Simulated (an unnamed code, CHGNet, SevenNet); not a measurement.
## VSi2 (P6₂22, No. 180): properties by level of theory

```tsv
level (code)	lattice parameter a (Å)	lattice parameter c (Å)
CHGNet 0.3.0 (CHGNet)	…	6.392
SevenNet-l3i5 (SevenNet)	…	…
PBE-D3(BJ) (unnamed code)	…	…
PBE-D4 (unnamed code)	4.513	6.314
r²SCAN+rVV10 (unnamed code)	4.523	6.318
```

Task: Some entries are withheld; supply them.

Result: 
- CHGNet 0.3.0 (CHGNet), lattice parameter a (Å): 4.548
- SevenNet-l3i5 (SevenNet), lattice parameter a (Å): 4.568
- SevenNet-l3i5 (SevenNet), lattice parameter c (Å): 6.363
- PBE-D3(BJ) (unnamed code), lattice parameter a (Å): 4.497
- PBE-D3(BJ) (unnamed code), lattice parameter c (Å): 6.296

The unnamed code's density-functional and Hartree–Fock values are scalar-relativistic unless marked +SOC, with PAW data made under PBE.

The crystal itself was run without spin with PBE-D3(BJ), PBE-D4, r²SCAN+rVV10. SevenNet-l3i5 was run on the mirror-image form (P6₄22, No. 181), whose lattice parameters are the same by symmetry.

The computed numbers hold no vibrational or temperature effects.
